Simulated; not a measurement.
Base system: TiTe2 in the CdI2 type structure (space group P-3m1, No. 164; a = 3.619 Å, c = 6.225 Å; layered, stacked along the Cartesian z axis; relaxed with 0.1 eV smearing). Axes: x lies along a and z along c of the hexagonal cell.

Method: PBEsol-D3(BJ) (PAW; 420 eV plane waves; scalar-relativistic without spin-orbit coupling).

It is then changed as follows: uniaxial strain ε_zz = −2.77 %, all other strain components held at zero; the atoms relax in the strained cell.

Predict the stress tensor and what it implies for the stiffness.

Stress of the strained cell less that of the base (GPa, compression positive):
```
    1.1     0.0     0.0
    0.0     1.1     0.0
    0.0     0.0     3.2
```

Then −Δσ_ii/ε with ε = -0.0277 gives secant stiffness values (nonlinear terms included at this strain): C33 ≈ 114 GPa, C13 ≈ 39 GPa and C23 ≈ 39 GPa.

As a check, the harmonic strain energy −½ V₀ Δσ:ε is 6.4 meV/atom; the computed energy rise is 6.1 meV/atom.

Stability against distortions was not tested. All final runs are without spin polarisation.
